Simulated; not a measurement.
# A computed series for BeS: response to strain

Consider BeS in the zinc blende structure (space group F-43m, No. 216; a = 4.8381 Å). Axes: x, y, z lie along the cube axes.

Strains are applied to the cell and any free atomic positions relax; under biaxial strain the out-of-plane vector relaxes too.

Computed with PBEsol (plane waves to 420 eV, PAW, spin-orbit coupling left out).

Candidates:
(a) biaxial strain −0.42 %, plane normal [111], relaxed out of plane
(b) biaxial strain +0.83 %, plane normal [111], relaxed out of plane
(c) biaxial strain +1.25 %, plane normal [111], relaxed out of plane
(d) biaxial strain +1.67 %, plane normal [111], relaxed out of plane

Notes on the quantities. energy relative to the base: free energy F.

**Question.** Order them by energy relative to the base, highest first.

**Answer.** (d) biaxial strain +1.67 %, plane normal [111], relaxed out of plane (+5.5 meV/atom), (c) biaxial strain +1.25 %, plane normal [111], relaxed out of plane (+3.1 meV/atom), (b) biaxial strain +0.83 %, plane normal [111], relaxed out of plane (+1.4 meV/atom), (a) biaxial strain −0.42 %, plane normal [111], relaxed out of plane (+0.4 meV/atom)

No phonon test of stability was made.

The program is a code for electronic structure.
